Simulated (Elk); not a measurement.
Converging the k-point mesh at a smearing width of 0.05 eV: Tl (P-3m1, 2 atoms in the cell)

```xyz
2
Lattice="1.7248 -2.9875 0.0000 1.7248 2.9875 0.0000 0.0000 0.0000 5.5034" Properties=species:S:1:pos:R:3 pbc="T T T"
Tl     1.7248     0.9958     1.4259
Tl     1.7248    -0.9958     4.1276
```

Level of theory: Elk with PBE, all-electron FP-LAPW, Elk's shipped species files, default APW+lo basis.

Base settings: xctype = 20; rgkmax = 7; stype = 3; swidth = 0.00367493 Ha; ngridk = 7 7 3.

In this ladder: swidth = 0.00183747 Ha.

The second cell is the first with its lattice scaled by 0.98.

Only quantities that move along the ladder and can be compared are tabulated.

The starting cell has typed, rounded lattice constants, without a prior relaxation at this level. Its lattice was rescaled by up to half a per cent. One atom was moved a little off its site on purpose. Values depend on the basis (sphere radii, cutoffs, local orbitals), which need not be converged. Without a gap this mesh is coarse (it stands for a supercell whose shortest vector is 17 Å).

Steps (ngridk): 4 4 2; 5 5 3; 6 6 3; 7 7 4; 8 8 5; 10 10 6; 12 12 7; 15 15 8; 18 18 10; 21 21 12; 26 26 14.

### Question
What is the coarsest ngridk that holds the free energy within 1 meV/atom of the last step, with all finer ones?

### Answer
18 18 10; the step before is off by 2.8 meV/atom.

### Question
What is the coarsest ngridk that holds the energy of the compressed cell less the first within 2 meV/atom of the last step, with all finer ones?

### Answer
12 12 7; the step before is off by 4.0 meV/atom.

| ngridk | free energy less the last step's (meV/atom) | energy of the compressed cell less the first (meV/atom) |
|---|---|---|
| 4 4 2 | 45.52 | 89.76 |
| 5 5 3 | 11.59 | 37.66 |
| 6 6 3 | 17.51 | 47.56 |
| 7 7 4 | 31.27 | 51.69 |
| 8 8 5 | 12.09 | 48.56 |
| 10 10 6 | -2.54 | 41.84 |
| 12 12 7 | 3.03 | 44.13 |
| 15 15 8 | 2.75 | 44.89 |
| 18 18 10 | -0.66 | 46.43 |
| 21 21 12 | -0.14 | 45.32 |
| 26 26 14 | 0.00 | 45.84 |

Two neighbours can agree and both be off: 12 12 7 and 15 15 8 differ by 0.28 meV/atom in the free energy, yet lie about 2.8 meV/atom from the last step.
